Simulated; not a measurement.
# By hand: surface energy of the Mo2SiN(0001) slab, the mean of its two faces

We look at the surface energy of the Mo2SiN(0001) slab, the mean of its two faces. Reaction: 4 Mo2SiN (P6₃/mmc) → cell A.

A: a slab of Mo2SiN (P6₃/mmc) cut along (0001), 16 atoms, hexagonal cell of 2.98 Å (7.7 Å²), symmetry P3m1 within 0.02 Å, 24.1 Å thick under 16 Å of vacuum, in-plane vectors held at the crystal's; planes from bottom to top: (Si | Mo | N | Mo) × 4, its two faces unlike (dipole correction applied); all atoms within 0.5 Å of the crystal's sites, in a cell too small to show a reconstruction; the host is a structure built by hand that this text hasn't matched to a measured one; spin state with PBE: run without spin.

Method: PAW, neutral cells at 0 K with nuclei at rest, on structures from PBE. The program runs with its PAW set soft_1. A dispersion term (D3(BJ), or D4 for r2SCAN) was computed beside these levels and is taken off wherever the name lacks it. Space groups of crystals are read within 0.01 Å. No Hubbard U is applied.

Total energies of the cells in eV, at zero smearing width. They compare only within one column; the weights balance every element.

```csv
cell,atoms,weight,PBE
A: Mo2SiN(0001) slab,16,+1,-43727.46971
Mo2SiN (P6₃/mmc),8,−2,-21864.89097
```

PBE: (-43727.46971) − 2 × (-21864.89097) = 2.3122 eV; dividing by 2 × 7.710 Å² and converting at 16.022 J/m² per eV/Å² gives 2.40 J/m².
